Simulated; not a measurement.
## Band gap (eV)

Cell A: BP (zinc blende, F-43m), 2 atoms in the cell, k-point mesh 12×12×12 on the run's own vectors. Conventional cell: a = b = c = 4.5482 Å, α = β = γ = 90.00°.

Cell B: GaN (wurtzite, P6₃mc), 4 atoms in the cell, k-point mesh 12×12×8 on the run's own vectors. Conventional cell: a = b = 3.2186 Å, c = 5.2436 Å, α = β = 90.00°, γ = 120.00°.

Cell C: ZnS (zinc blende, F-43m), 2 atoms in the cell, k-point mesh 12×12×12 on the run's own vectors. Conventional cell: a = b = c = 5.444 Å, α = β = γ = 90.00°.

Cell D: LiNbO3 (R3c), 10 atoms in the cell; spin state with PBE: run without spin, k-point mesh 8×8×8 on the run's own vectors. Conventional cell: a = b = 5.190 Å, c = 14.016 Å, α = β = 90.00°, γ = 120.00°.

Cell E: BN (zinc blende, F-43m), 2 atoms in the cell, k-point mesh 16×16×16 on the run's own vectors. Conventional cell: a = b = c = 3.624 Å, α = β = γ = 90.00°.

Computed with an electronic-structure code (plane waves, PAW), its PAW set soft_1, cutoff 420 eV, 500 eV for r2SCAN. The structures are at rest with PBE; other levels are single points on them. Neutral cells; Fermi-Dirac smearing of at most 0.05 eV in the solids, energies taken to zero width. The lattices are those relaxed with PBE, so at other levels the solids can be strained, which adds to the spread. The structures are the rest points that the relaxations reached, not proven lowest. No Hubbard U is applied. Spin-orbit coupling is left out. A dispersion term ran beside these levels; it doesn't touch the electrons. Gaps are highest filled to lowest empty Kohn-Sham level on the run's k-point mesh, states of defects and surfaces included; edges off the mesh make the true gap smaller, and under 0.08 eV counts as none.

| cell | PBE | r2SCAN |
|---|---|---|
| A | 1.25 (indirect) | ? |
| B | 1.71 (direct) | ? |
| C | 2.01 (direct) | ? |
| D | 3.54 (indirect) | 3.95 (indirect) |
| E | 4.46 (indirect) | ? |

What belongs in the gaps?


- A, r2SCAN: 1.42 (indirect)
- B, r2SCAN: 2.12 (direct)
- C, r2SCAN: 2.56 (direct)
- E, r2SCAN: 4.98 (indirect)

The program is a quantum-chemistry and plane-wave code.
